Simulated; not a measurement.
Take GaP in the zinc blende structure (space group F-43m, No. 216; a = 5.506 Å) as the base. Axes: x, y, z lie along the cube axes.

Calculations: plane-wave PAW DFT at the PBE level (unnamed code 420 eV), no SOC.

Strains are applied to the cell and any free atomic positions relax; under biaxial strain the out-of-plane vector relaxes too.

One change was made to it. Results:

The band gap falls by 0.25 eV (1.58 eV → 1.33 eV); the energy rises by 8.6 meV/atom.

What was done to the base?
(A) biaxial strain −2.56 %, plane normal [001], relaxed out of plane
(B) strain tensor (xx, yy, zz, yz, xz, xy) = (+2.16, −1.98, −1.74, +0.76, +0.69, +0.30) %
(C) isotropic strain −0.93 %

B, strain tensor (xx, yy, zz, yz, xz, xy) = (+2.16, −1.98, −1.74, +0.76, +0.69, +0.30) %. For comparison, the energy relative to the base in the other runs: isotropic strain −0.93 % gives +4.0 meV/atom; biaxial strain −2.56 %, plane normal [001], relaxed out of plane gives +12 meV/atom.

Gaps are Kohn–Sham eigenvalue differences; semilocal functionals usually give less than the measured gap. Stability against distortions was not tested.
